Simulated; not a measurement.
InP: x(As) = 0.75, 8 atoms, Cm

Consider InP in the zinc blende structure (space group F-43m, No. 216; a = 5.907 Å).

The other end (x = 1) is InAs in the zinc blende structure (space group F-43m, No. 216): 28.50 Å³/atom, gap 0.08 eV.

Modification: a fraction x = 0.75 of the P sites is given to As, ordered in a cell of 8 atoms (starting symmetry Cm) and fully relaxed.

Calculations: r2SCAN, scalar-relativistic without spin-orbit coupling. k-mesh 8×8×5 (Γ-centred); smearing 0.05 eV (Fermi–Dirac), for the changed cell.

The density grows by 0.64 g/cm³ to 5.34 g/cm³ and the shortest interatomic distance goes up by 0.007 Å, from 2.558 Å to 2.565 Å. The band gap drops by 0.743 eV (1.03 eV → 0.28 eV) and the gap character (in this cell's own zone, which can be folded) remains direct at Γ. The valence-band top at Γ (three highest levels, from the VBM) goes from 0.00, 0.00, 0.00 eV to 0.00, -0.01, -0.03 eV and the mixing energy amounts to 0.00 eV/atom (to 0.01 eV only: unlike meshes or grids). The bowing parameter b of this ordering, from Eg = [1−x] Eg[0] + x Eg[1] − b x [1−x], amounts to 0.2 eV and the mean first-shell distances amounts to P–In 2.578 Å (end compound 2.558 Å), As–In 2.638 Å (end compound 2.645 Å).

Final structure:

```
CELL_PARAMETERS angstrom
      7.10310    -2.14159     0.00000
      7.10310     2.14159     0.00000
     -1.29223     0.00000     7.30571
ATOMIC_POSITIONS crystal
  As 0.68653 0.68653 0.55958
  As 0.18800 0.18800 0.06521
  P  0.93808 0.93808 0.31318
  As 0.43738 0.43738 0.81196
  In 0.99890 0.99890 0.00602
  In 0.49774 0.49774 0.49294
  In 0.24867 0.24867 0.75000
  In 0.75470 0.75470 0.25112
```

Cost of the whole job for the changed cell (relaxation, final SCF and bands): about 16 core-minutes (a rough figure).

These are small ordered cells, not random alloys; other orderings at the same x differ. Whether these cells are dynamically stable was not tested. The zero or small gap of In4As3P and InAs can change with the level of theory. k-point labels follow each cell's own Brillouin zone.
